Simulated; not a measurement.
Terminations of the (111) surface of fcc Rh, measured from the surface 'clean 1x1'. Atoms come from or go to: Al: fcc Al, Au: fcc Au, Br: ½ Br2(g), Cl: ½ Cl2(g), Ga: alpha gallium, I: ½ I2(g), Pd: fcc Pd, Rh: fcc Rh, Ru: hcp Ru, Ti: hcp Ti, V: bcc V, Zn: hcp Zn. ΔE is the energy of forming the row's surface from that one (negative: more stable at these reservoirs); the vacuum level's shift is aligned on the shared bottom. No zero-point or thermal terms. These are constructed structures in small cells; real faces may alloy, dewet or reconstruct in larger ones, and not all known structures of the face are among them. Slabs of about 11 Å, Fermi-Dirac smearing of 0.1 eV. Bottom of the slabs: a bare face, its two planes held. Relaxed from the named starts with such symmetry as they have, on meshes of like density; energies extrapolated to zero smearing; spin only where a row says so; no spin-orbit coupling, no U. Brackets mark spin-polarised runs, whose order is one that fits the cell. A dash marks a value that is undefined for that row (no clear gap, or no work function of a gapped slab) or was not read reliably on its mesh.

Method: PBE (plane waves to 420 eV, PAW).

```csv
surface,atoms added per 1x1,ΔE per 1x1 (eV),shift of the vacuum level (eV),work function (eV)
a layer of Ti in place of the third plane,"-1 Rh, +1 Ti",-0.75,0.08,5.27
a pseudomorphic layer of Au in the host's stacking,+1 Au,-0.29,0.03,5.17
"(√3x√3)R30° layer of Br, one a cell, on the site that continues the host's stacking",+0.333 Br,-0.63,-0.46,4.69
"p(2x2) layer of I, one a cell, on the site that continues the host's stacking",+0.25 I,-0.49,-0.86,4.29
a layer of Pd in place of the second plane,"+1 Pd, -1 Rh",(withheld),0.16,5.31
"a pseudomorphic layer of V in the other hollow [spin, 0.7 μB a cell]",+1 V,(withheld),-0.55,4.61
a pseudomorphic layer of Zn in the host's stacking,+1 Zn,-0.77,-0.70,4.45
a pseudomorphic layer of Ru in the other hollow,+1 Ru,0.35,0.09,5.24
"(√3x√3)R30° layer of Cl, one a cell, on the site that continues the host's stacking",+0.333 Cl,-0.64,-0.08,5.07
"(√3x√3)R30° surface alloy, Pd on one Rh site of the top plane","+0.333 Pd, -0.333 Rh",(withheld),-0.03,5.12
a layer of Al in place of the second plane,"+1 Al, -1 Rh",-1.74,-0.34,4.77
a layer of Ga in place of the second plane,"+1 Ga, -1 Rh",(withheld),-0.18,4.94
```

**Question.** Some entries are withheld; supply them.

**Answer.** 
- a layer of Pd in place of the second plane, ΔE per 1x1 (eV): 0.22
- a pseudomorphic layer of V in the other hollow [spin, 0.7 μB a cell], ΔE per 1x1 (eV): -0.01
- (√3x√3)R30° surface alloy, Pd on one Rh site of the top plane, ΔE per 1x1 (eV): -0.07
- a layer of Ga in place of the second plane, ΔE per 1x1 (eV): -0.97
